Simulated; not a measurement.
Substrate model: Si(100) 2x1 dimer surface, one row of 4 dimers, 5 layers, bottom layer H-capped and fixed, every top atom capped by H; cell 7.7 x 15.3 Å; one H replaced by OH; about 5 Å thick over the host's atoms, 24 atoms held; the lower dihydride is canted and the layers over it are shifted sideways by a few tenths of an Å, alike in all states. These are PBE-D3(BJ) (plane waves to 420 eV, PAW) values and carry that method's errors. Sampling: 2x1x1 k points. The slab states were run without spin polarisation. No spin-orbit coupling. A thicker slab, a larger cell or a denser mesh can move such energies by a tenth of an eV or more. Energies are static: no zero-point or thermal part. Each state was relaxed from one prepared geometry.

One H2O a cell is brought to the surface left by an earlier step (HfCl4 exchanges a ligand with a surface O-H group and HCl forms), after HCl has left. Relaxed result near the molecule:

```
atom    x (Å)  y (Å)   z (Å)
------  -----  -----  ------
H(30)   8.811  4.441   9.019
H(60)   8.821  8.317   9.017
O(63)   4.680  8.256   9.124
Hf(a0)  5.076  7.712  10.906
Cl(a2)  5.587  9.846  11.827
Cl(a3)  6.896  6.287  10.562
Cl(a4)  3.009  6.601  11.308
O(b0)   5.223  7.203  13.251
H(b1)   4.372  6.805  13.510
H(b2)   5.302  8.046  13.733
```

Problem. What is the adsorption energy against the free H2O and the slab before, and how much of it is dispersion?

Solution. -0.65 eV (negative: bound); the D3 term gives -0.13 eV of it. Bonds to the surface: Hf(a0)-O(b0) 2.40 Å.
